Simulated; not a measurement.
Input and output of a self-consistent single point for BaC2 (C2/c, 6 atoms in the cell) (unnamed code)

Level of theory: PBEsol, PAW files made with PBE (plane waves; the unnamed code).

Input:

Unnamed-code input:
```yaml
crystal:
  lattice:
    - [3.774928, -2.353990, 0.000000]
    - [3.774928, 2.353990, 0.000000]
    - [-2.839154, 0.000000, 7.713893]
  atoms:
    - { symbol: Ba, position: [0.810210, 0.189790, 0.250000] }
    - { symbol: Ba, position: [0.189790, 0.810210, 0.750000] }
    - { symbol: C, position: [0.585970, 0.893270, 0.445530] }
    - { symbol: C, position: [0.414030, 0.106730, 0.554470] }
    - { symbol: C, position: [0.106730, 0.414030, 0.054470] }
    - { symbol: C, position: [0.893270, 0.585970, 0.945530] }
kpoints:
  mp_grid:
    grid: [5, 5, 3]
hamiltonian:
  xc: pbesol
  pseudopotentials:
    paw: { folder: ./paw }
    kind: paw
scf:
  occupations:
    method: fermi_dirac
    width: 0.05 eV
output:
  forces: true
  eigenvalues: true
  stress: true
```

Output, abridged:

```
WARN basis.ecutwfc = 420 eV, the default
Pseudopotentials: kind: paw
Pseudopotential: Ba, paw, valence charge 10
Pseudopotential: C, paw, valence charge 4
Crystal: 6 atoms, lattice volume = 137.094 Å³
Basis set: ecut = 420 eV, 2693 PW (Γ), exchange–correlation on 60×60×120 points (8 copies of the dense FFT grid, shifted against one another)
Bands: 24, of which v1, the nominal top of the filled ones, is band 18 counted from 1 (17 counted from 0)
Symmetry: 4 space group operations
Space group: C2/c (ITA 15), of the structure as read, at distance tolerance 5.2e-5 Å
k-points: 24 of 75
PAW frozen core: Ba, regenerated for the run's functional, and the local potential with it
PAW frozen core: C, regenerated for the run's functional, and the local potential with it
Initial density: superposition of atomic densities (chi_scale 0.1, normalization cell, long waves kept (reshape's long-wave potential 0.00 eV rms))
Initial wavefunctions: pseudopotential atomic-orbital guess
Eigensolver: davidson
Functional: x = pbesol(κ = 0.804, μ = 0.12345679012345678), c = pbesol(β = 0.046)
SCF iter   1: F=—  HF=-12713.275467 eV  |F-HF|=—  |Δ(HF+E_count)|=         —  Δρ=6.70e-2  dr2=5.93e0  ethr=3.10e-3  ⟨swp⟩=7.4  Hψ=3302  notcnv=0  defer=2
all-band conjugate gradients solve this SCF's bands
preconditioner: auto → Resta (q_TF=auto, 2.183 Å⁻¹)
SCF iter   2: F=—  HF=-12711.620944 eV  |F-HF|=—  |Δ(HF+E_count)|=    1.65e0  Δρ=2.89e-2  dr2=9.14e-1  ethr=3.10e-3  ⟨swp⟩=3.0  Hψ=1319  notcnv=0  defer=39
SCF iter   3: F=—  HF=-12711.376525 eV  |F-HF|=—  |Δ(HF+E_count)|=   2.44e-1  Δρ=7.37e-3  dr2=9.16e-2  ethr=2.54e-3  ⟨swp⟩=2.4  Hψ=1014  notcnv=0  defer=39
SCF iter   4: F=—  HF=-12711.380887 eV  |F-HF|=—  |Δ(HF+E_count)|=   4.36e-3  Δρ=1.53e-3  dr2=4.91e-3  ethr=2.54e-4  ⟨swp⟩=3.1  Hψ=1077  notcnv=0  defer=39
SCF iter   5: F=—  HF=-12711.385218 eV  |F-HF|=—  |Δ(HF+E_count)|=   4.33e-3  Δρ=2.49e-4  dr2=1.04e-4  ethr=1.36e-5  ⟨swp⟩=2.0  Hψ=898  notcnv=0  defer=39
SCF iter   6: F=—  HF=-12711.385427 eV  |F-HF|=—  |Δ(HF+E_count)|=   2.08e-4  Δρ=5.25e-5  dr2=5.49e-6  ethr=2.90e-7  ⟨swp⟩=2.0  Hψ=873  notcnv=0  defer=39
SCF iter   7: F=—  HF=-12711.385434 eV  |F-HF|=—  |Δ(HF+E_count)|=   7.25e-6  Δρ=1.17e-5  dr2=2.60e-7  ethr=1.52e-8  ⟨swp⟩=2.9  Hψ=1134  notcnv=0  defer=39
SCF iter   8: F=-12711.385434 eV  HF=-12711.385434 eV  |F-HF|=1.96e-9  |Δ(HF+E_count)|=   1.58e-7  Δρ=1.88e-6  dr2=7.57e-9  ethr=2.78e-10  ⟨swp⟩=12.2  Hψ=3028  notcnv=0
SCF 1 converged in 8 iterations: F = -12711.385434 eV  dr2 = 7.57e-9
SCF converged after 8 iterations
Free energy (F): -12711.385434 eV
Harris-Foulkes:  -12711.385434 eV  (|F-HF|=1.96e-9)
Internal energy: -12711.385434 eV  (E = F + TS)
E sigma→0 (E₀):  -12711.385434 eV
Fermi energy:    5.692351 eV
--- Per-component energies (eV) ---
  E_band       = -138.149350
  E_kinetic    = 652.217731
  E_local      = -1192.948150  (includes V_loc(G=0)·N_el)
  E_nonlocal   = 288.610201
  E_hartree    = 355.052426
  E_xc         = -574.728595
  E_vxc        = -480.270279  (∫ρ·V_xc dr)
  E_paw        = -10603.964826  (= ΣΔE_a)
  E_vpaw       = -115.864207  (= ΣTr[D̂ρ^β])
  E_aug_tail   = 0.000061  (compensation charges beyond the density's cutoff)
  E_ewald      = -1636.011559
  E_core_change = 0.387277  (= ΣΔE_core)
  E_smearing   = -0.000000  (= −TS)
  E_closure    = -0.000000  (closes the sum)
  Σ components = -12711.385434   (vs F -12711.385434, Δ=0.00e0)
--- Forces (eV/Å), atoms counted from 1 ---
  atom   1  Ba     0.00000000    -0.02683149    -0.00000000
  atom   2  Ba    -0.00000000     0.02683149     0.00000000
  atom   3  C      0.17893602    -0.90167369    -0.83166708
  atom   4  C     -0.17893602     0.90167369     0.83166708
  atom   5  C     -0.17893602    -0.90167369     0.83166708
  atom   6  C      0.17893602     0.90167369    -0.83166708
  max |Σ_I F_I| component: 2.78e-17 eV/Å
--- Stress (GPa, compression-positive) ---
       -0.688256       0.000000      -0.270372
        0.000000       1.218318      -0.000000
       -0.270371      -0.000000       0.881264
  P = ⅓ Tr σ = 0.4704 GPa (4.704 kbar)
  The stress holds the Pulay correction. Without it, at fixed plane waves, as pw.x and ABINIT print it: P = 0.3626 GPa
--- Band table (eV; the first three rows and the last of 24) ---
  k-point 0: bands = ["-21.0328", "-20.9984", "-7.9486", "-7.3621", "-6.1494", "-6.1160", "-6.0825", "-6.0732", "-6.0342", "-5.6663", "1.2386", "1.8772", "3.1492", "3.2514", "3.4871", "3.5189", "3.8601", "4.4232", "7.3885", "8.2944", "8.6590", [...]
  k-point 1: bands = ["-21.0242", "-21.0070", "-7.8272", "-7.5422", "-6.1258", "-6.1235", "-6.0568", "-6.0561", "-5.9503", "-5.7504", "1.4096", "1.7535", "2.9469", "3.1320", "3.3603", "3.6562", "4.0922", "4.4547", "7.6264", "8.3056", "8.6575", [...]
  k-point 2: bands = ["-21.0209", "-20.9922", "-7.8248", "-7.5375", "-6.2864", "-6.1720", "-6.1114", "-6.0913", "-5.9418", "-5.7683", "1.3847", "1.8934", "2.8292", "3.2700", "3.4178", "3.6684", "4.0145", "4.4572", "7.9132", "8.4358", "8.7421", [...]
  k-point 23: bands = ["-20.9828", "-20.9791", "-7.7254", "-7.5868", "-6.4570", "-6.3632", "-6.3196", "-6.2393", "-5.9459", "-5.8520", "1.6446", "1.8161", "2.8839", "3.1286", "3.3816", "3.4880", "4.2718", "4.4292", "7.6057", "8.7516", "9.7246", [...]
```

The run converged in 8 iterations.

The starting cell comes from a database of computed structures (which also holds hypothetical and non-ambient phases and stackings), without a prior relaxation at this level. Its lattice was rescaled by a random factor within 2.5 % of one. Forces in this geometry exceed 1 eV/Å. The unnamed code's pressure includes its estimate of the finite-basis (Pulay) stress. A band gap read from the k-points of this run would be too large: another mesh or the band path of this cell gives a smaller one.
